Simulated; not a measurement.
## A computed series for Cu3N: response to strain

Consider Cu$_{3}$N (space group Pm-3m, No. 221).

```xyz
4
Lattice="3.8269 0.0000 0.0000 0.0000 3.8269 0.0000 0.0000 0.0000 3.8269" Properties=species:S:1:pos:R:3 pbc="T T T"
N      0.0000     0.0000     0.0000
Cu     1.9134     0.0000     0.0000
Cu     0.0000     0.0000     1.9134
Cu     0.0000     1.9134     0.0000
```

Cartesian axes are those of the cell as printed.

Strains are applied to the cell and any free atomic positions relax.

Computed with PBE, PAW, 420 eV (without spin-orbit coupling).

| uniaxial strain ε_xx (%) | band gap (eV) |
|---|---|
| 0 | 0.22 |
| 2.2 | 0.29 |
| 3.31 | ? |
| 5.89 | 0.38 |

Fit E_g = E₀ + Dε (ε in %) to the rows shown and predict the withheld row.

Least squares on the printed values gives E₀ = 0.22 eV, D = 26.9 meV per % of strain (largest residual 0.01 eV); this predicts 0.31 eV, and the run gives 0.32 eV, in agreement.

No phonon test of stability was made. All final runs are without spin polarisation. A zero or small gap of Cu3N can be the functional's error rather than a property of the material.
